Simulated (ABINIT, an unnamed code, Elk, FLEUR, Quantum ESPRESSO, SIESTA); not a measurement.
**Tc (P-1, 2 atoms in the cell) computed with different codes at matched settings**

Self-consistent single point, at a second geometry (lattice scaled by 0.98). First geometry:

```xyz
2
Lattice="2.7366 0.0000 0.0000 -1.3683 2.3699 0.0000 0.0000 0.0000 4.3949" Properties=species:S:1:pos:R:3 pbc="T T T"
Tc    -0.0029     1.5772     1.1097
Tc     1.3712     0.7928     3.2852
```

Shared settings, as the unnamed code writes them: kpoints.mp_grid.grid = 10 10 6; scf.occupations.method = fermi_dirac; scf.occupations.width = 0.1 eV. Potentials and cutoffs stand in the table.

| code | model | ΔF from the first geometry (meV/atom) | pressure (GPa) | largest force (eV/Å) | cutoff |
|---|---|---|---|---|---|
| unnamed code | PBE, default PAW files | 77.3 | 26.34 | 0.094 | 500 eV |
| SIESTA | GGA PBE, numerical atomic orbitals DZP, PseudoDojo PBE standard norm-conserving potentials (rewritten from UPF to PSML) | 95.6 | 30.46 | 0.182 | grid 300 Ry |
| Quantum ESPRESSO | PBE, SSSP 1.1.2 efficiency (PBE) pseudopotentials | 77.5 | 26.17 | 0.092 | 60 Ry |
| FLEUR | PBE, all-electron FLAPW (FLEUR), scalar-relativistic valence | 83.0 | – | 0.108 | Kmax 4.2 1/bohr |
| ABINIT | PBE, norm-conserving pseudopotentials (PseudoDojo nc-sr-05 PBE standard) | 78.9 | 26.65 | 0.096 | 84 Ry |
| Elk | PBE, all-electron FP-LAPW, Elk's shipped species files, APW+lo basis with extra local orbitals | 79.1 | – | – | rgkmax 8 |

A dash marks a value that a program does not give, or that is left out as unsure.

On the unnamed code's run: spin polarisation is off.

The spread over the programs that give each value: ΔF from the first geometry within 18.3 meV/atom; pressure within 4.29 GPa; largest force within 0.090 eV/Å.

SIESTA uses small atom-centred bases, whose incompleteness enters pressures, forces and empty levels differently from a plane-wave cutoff. FLEUR and Elk treat all electrons, but the usual bases taken here (sphere radii, linearisation, local orbitals, empty states) were not tested for convergence, so the values are no reference for the others. The unnamed code's pressure is given at a fixed set of plane waves, as the other plane-wave codes print theirs. In the pressure, SIESTA (by 4.11) lies more than 1 GPa from the median of the plane-wave programs. In the force vectors, SIESTA (by 0.091) lies more than 0.08 eV/Å from the median of the plane-wave programs.

The starting cell comes from a database of computed structures (which also holds hypothetical and non-ambient phases and stackings), without a prior relaxation at this level. Its atoms were displaced at random from the sites of space group no. 194. For this run, on top of that: lattice scaled by 0.98.

Keys are those of the unnamed code.
